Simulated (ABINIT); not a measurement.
A self-consistent single point of CdF2 (P1, 3 atoms in the cell) with ABINIT.

Method: PBEsol, PAW (JTH v2.0 PBE PAW, files made for PBE) (plane waves; ABINIT 10.0.3).

The change in words: atoms moved at random. Reference geometry:
```
CELL_PARAMETERS angstrom
      0.00000     2.72077     2.72077
      2.72077     0.00000     2.72077
      2.72077     2.72077     0.00000
ATOMIC_POSITIONS crystal
  Cd 0.00000 0.00000 0.00000
  F  0.25000 0.25000 0.25000
  F  0.75000 0.75000 0.75000
```

Reference input (self-consistent single point, DFT, PBEsol, plane waves, PAW (JTH v2.0 PBE PAW, files made for PBE)): pseudos = [Cd.GGA_PBE-JTH.xml, F.GGA_PBE-JTH.xml]; ecut = 24 Ha; pawecutdg = 48 Ha; pawxcdev = 0; ixc = -116133; occopt = 3; tsmear = 0.02 eV; ngkpt = 7 7 7; nshiftk = 1; shiftk = 0 0 0; potentials = JTH v2.0 PBE PAW; nband = 18. This run's input differs from it in these lines:

```diff
@@ -13,5 +13,5 @@
 xred
-         0.0000000000    0.0000000000    0.0000000000
-         0.2500000000    0.2500000000    0.2500000000
-         0.7500000000    0.7500000000    0.7500000000
+         0.0021780000    0.0059050000    0.9911870000
+         0.2412400000    0.2561030000    0.2545230000
+         0.7565830000    0.7379920000    0.7542910000
 ecut 24 Ha
```

Output (repeated stretches shortened):

```
--- !BeginCycle
solver: {iscf: 17, nstep: 50, nline: 4, wfoptalg: 10, }
tolerances: {tolvrs: 1.00E-12, }
...

     iter   Etot(hartree)      deltaE(h)  residm     nres2
 ETOT  1  -96.168687471454    -9.617E+01 3.534E-01 2.112E+01
 ETOT  2  -96.265423105503    -9.674E-02 1.439E-01 9.839E+00
 ETOT  3  -96.259015163437     6.408E-03 3.699E-02 6.917E-01
 ETOT  4  -96.259290320901    -2.752E-04 4.659E-03 1.290E-01
 ETOT  5  -96.259525101827    -2.348E-04 2.871E-03 3.894E-03
   [... 7 lines left out ...]
 ETOT 13  -96.259545138500    -9.805E-13 2.871E-04 1.235E-10
 ETOT 14  -96.259545138500    -1.705E-13 4.575E-05 1.412E-11
 ETOT 15  -96.259545138499     6.253E-13 3.607E-05 4.315E-12
 ETOT 16  -96.259545138500    -3.268E-13 3.684E-05 7.007E-13
 At SCF step   16       nres2   =  7.01E-13 < tolvrs=  1.00E-12 =>converged.

 Cartesian components of stress tensor (hartree/bohr^3)
  sigma(1 1)=  1.18498052E-04  sigma(3 2)=  9.48752470E-06
  sigma(2 2)=  1.20009570E-04  sigma(3 1)= -4.36065166E-06
  sigma(3 3)=  1.22052262E-04  sigma(2 1)=  8.63706385E-08

 ----iterations are completed or convergence reached----

 reduced coordinates (array xred) for    3 atoms
       0.002178000000      0.005905000000      0.991187000000
       0.241240000000      0.256103000000      0.254523000000
       0.756583000000      0.737992000000      0.754291000000
 cartesian forces (eV/Angstrom) at end:
    1      0.02862038283571     0.12608595780706    -0.14430127205133
    2     -0.16523293218908     0.04961466694698     0.05002409183410
   [... lines left out ...]
 Fermi (or HOMO) energy (hartree) =   0.05113   Average Vxc (hartree)=  -0.37050
   [... lines left out ...]
'-kT*entropy'       : -1.41973875170014E-14
total_energy        : -9.62595451085266E+01
total_energy_eV     : -2.61935543213710E+03
...

-Cartesian components of stress tensor (GPa)         [Pressure= -3.5360E+00 GPa]
- sigma(1 1)=  3.48633247E+00  sigma(3 2)=  2.79132567E-01
- sigma(2 2)=  3.53080287E+00  sigma(3 1)= -1.28294780E-01
- sigma(3 3)=  3.59090092E+00  sigma(2 1)=  2.54111149E-03

 Calculation completed.
```

The run converged in 16 iterations. Against the reference run the free energy goes up by 3.4 meV/atom, the pressure goes from -3.72 to -3.54 GPa, the largest force goes from 0.000 to 0.242 eV/Å and the gap on the mesh goes from 2.864 to 2.845 eV.

The starting cell comes from a database of computed structures (which also holds hypothetical and non-ambient phases and stackings), without a prior relaxation at this level. Its lattice was rescaled by a random factor within 2.5 % of one. For this run, on top of that: atoms moved at random. The potentials were made for another functional than the one used. With a pressure of about -4 GPa the cell is away from its equilibrium volume at this level.

Cost on one core of a shared machine: roughly 3 min.
